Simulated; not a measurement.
## Effect of Al on a B site, symmetric start on LaB6

Start from a 14-atom supercell of LaB6 (space group Pm-3m, No. 221; a = 4.153 Å) at its relaxed geometry.

Perturbation: a neutral Al on a B site, symmetric start, atoms relaxed at fixed cell.

Computed with plane-wave PAW DFT at the r2SCAN level (unnamed code 500 eV), no spin-orbit coupling. k-mesh 8×8×8 (Γ-centred); smearing 0.05 eV (Fermi–Dirac).

The pressure goes from zero to 19.3 GPa and the energy gained by relaxation amounts to 2.76 eV. The largest displacement of a host atom from its site in the perfect cell amounts to 0.23 Å and the mean distance from the defect site to its nearest host atoms increases by 0.14 Å to 1.80 Å.

Cost of the whole job for the changed cell (relaxation, final SCF and bands): around 10 core-minutes (rough).

In so small a cell the defect repeats every few ångströms: this is an ordered compound, not a dilute defect. The defect started on the symmetric site and kept its symmetry, so it may sit on a saddle. The final runs are not spin-polarised. An odd electron count without spin: LaB6. The defect cell is not spin-polarised.
